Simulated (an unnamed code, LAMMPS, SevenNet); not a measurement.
# Ladder of methods for the bulk modulus of cubic perovskite BaZrO₃

Reference value: 189 GPa (measured, temperature not stated, no zero-point or thermal correction; as tabulated in Sepliarsky et al. (2023), arXiv:2212.03924).

```json
[
 {"level (code)": "ionic model pedone2006 (rigid ions, LAMMPS)", "value (GPa)": "180", "cell (Å³/atom)": "14.78"},
 {"level (code)": "SevenNet-l3i5 (SevenNet)", "value (GPa)": "149", "cell (Å³/atom)": "15.41"},
 {"level (code)": "LDA (unnamed code)", "value (GPa)": "(withheld)", "cell (Å³/atom)": "14.27"},
 {"level (code)": "PBE (unnamed code)", "value (GPa)": "150", "cell (Å³/atom)": "15.11"},
 {"level (code)": "PBEsol+SOC (unnamed code)", "value (GPa)": "163", "cell (Å³/atom)": "14.61"},
 {"level (code)": "r²SCAN (unnamed code)", "value (GPa)": "163", "cell (Å³/atom)": "14.87"},
 {"level (code)": "HSE06 (unnamed code)", "value (GPa)": "165", "cell (Å³/atom)": "14.73"},
 {"level (code)": "PBE0 (unnamed code)", "value (GPa)": "166", "cell (Å³/atom)": "14.73"},
 {"level (code)": "Hartree–Fock (unnamed code)", "value (GPa)": "(withheld)", "cell (Å³/atom)": "15.14"}
]
```

Q: What belongs in the gaps?

A: 
- LDA (unnamed code), value (GPa): 175
- Hartree–Fock (unnamed code), value (GPa): 171

Differences against the reference: ionic model pedone2006 -4.8 %, SevenNet-l3i5 -21 %, LDA -7.4 %, PBE -21 %, PBEsol+SOC -13.8 %, r²SCAN -13.8 %, HSE06 -12.7 %, PBE0 -12.2 %, Hartree–Fock -9.5 %.

Leaving aside ionic model pedone2006, which can be fitted to such values or carry a doubt: The reference's temperature isn't stated, so close values are not ranked against it. Off by more than 20 % (a bound picked here): SevenNet-l3i5 (-21 %), PBE (-21 %).

The reference has no zero-point or thermal correction, while the calculations are for a static lattice, so the differences are not the levels' errors alone. A static lattice is as a rule stiffer than a warm one, by over a tenth in soft solids. Yet every level here, even LDA, which as a rule makes solids too stiff, falls below the reference. Measured bulk moduli of BaZrO₃ scatter widely, and this one may be too high, so the differences don't show that the levels make this solid too soft. Ionic model pedone2006, SevenNet-l3i5, LDA, PBE, PBEsol+SOC, r²SCAN, HSE06, PBE0, Hartree–Fock: the relaxation could not lower the start's symmetry, so the cell can be a saddle point above a distorted one. Each level is taken at its own relaxed cell. Cutoffs and k meshes differ between the levels. The unnamed code's density-functional and Hartree–Fock values are scalar-relativistic unless marked +SOC, with PAW data made under PBE.

Empirical potentials (ionic model pedone2006) are fitted to chosen data, which need not cover the solid at hand: agreement can be built in, and what lay outside the fit can be far off. Machine-learned potentials (SevenNet-l3i5) are trained on DFT data, which may include these solids.

Differences are worked out from the printed values.
